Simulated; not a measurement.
System: cubic perovskite RbZnF3. Method: LDA (plane waves, PAW).

Settings: plane-wave cutoff 500 eV, 10×10×10 k mesh, Fermi–Dirac smearing 0.05 eV, scalar-relativistic PAW data made under PBE.

Cell (relaxed at this level):

```
RbZnF3
1.0
    4.02756     0.00000     0.00000
    0.00000     4.02756     0.00000
    0.00000     0.00000     4.02756
Rb Zn F
1 1 3
Cartesian
  0.00000   0.00000   0.00000
  2.01378   2.01378   2.01378
  2.01378   0.00000   2.01378
  0.00000   2.01378   2.01378
  2.01378   2.01378   0.00000
```

**Question.** Estimate the band gap that the calculation returns.

**Answer.** 
- band gap = 3.83 eV (on the SCF k mesh)

Note: the volume lies 7 % below that of the published cell.

Spin–orbit coupling is not included.

Computed values are for the static lattice.
